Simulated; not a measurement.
## Defect calculation: Nb_Zr in metastable polar orthorhombic ZrO2

Calculation: PBE, PAW (plane waves to 420 eV). Cell: 96 sites, 2×2×2 repeats of a cell of 12 atoms; final energies on a 2×2×2 shifted mesh. Site at the start: the Zr site. Finite-size correction: monopole term and site-potential alignment. Dielectric constants: PBE linear response of the host. These values are not converged in cell size to better than tenths of an eV.  Spin–orbit coupling is left out. Each state is the lowest found from its start.

Formation energies E_f are given with the Fermi level at the valence-band maximum. Chemical conditions: O-rich (Δμ(Zr) = -10.19 eV, Δμ(Nb) = -9.27 eV, bounded by Nb2O5 (C2/c); only phases computed here count, gases as isolated molecules at 0 K). Reference phases: Nb: bcc Nb, Zr: hcp Zr.

Charges with a result: +2, +1, 0, −1. Others weren't obtained, and one of them could lie lower, also by skipping a charge.

| charge | moment (μB) | point group | largest move off a lattice site (Å) | image correction with alignment (eV) | E_f, O-rich (eV) | above the lowest spin state (eV) |
|---|---|---|---|---|---|---|
| +2* | 1.0 | C1 | 0.15 | – | – | 0.00 |
| +1 | not spin-polarised | C1 | 0.15 | 0.05 | -0.65 | 0.00 |
| 0 | 1.0 | C1 | 0.08 | 0.00 | 2.40 | 0.00 |
| −1 | 2.0 | C1 | 0.09 | 0.05 | 5.69 | 0.00 |
| −1† | not spin-polarised | – | 0.09 | 0.05 | – | 0.45 |

* At this level the carrier isn't localised at the defect: at charge +2 holes occupy the valence band. Such a state is shallow or no state of the defect, and this cell gives it no level.

† A state of higher energy that isn't settled.

Point groups are those of the whole cell at tolerances of 0.03 and 0.1 Å ("near" where only the looser one holds); none is given for unsettled states.

Transition levels above the valence-band maximum: ε(+1/0) = 3.05 eV; ε(0/−1) = 3.29 eV. On the lower envelope of the bound states, inside the gap: (+1/0) at 3.05 eV; (0/−1) at 3.29 eV.

Flagged in the runs: a host whose relaxation on this sampling wasn't shown to rest, a strain field that reaches the edge of the cell.

All states together cost about 7 core-hours (a rough figure).
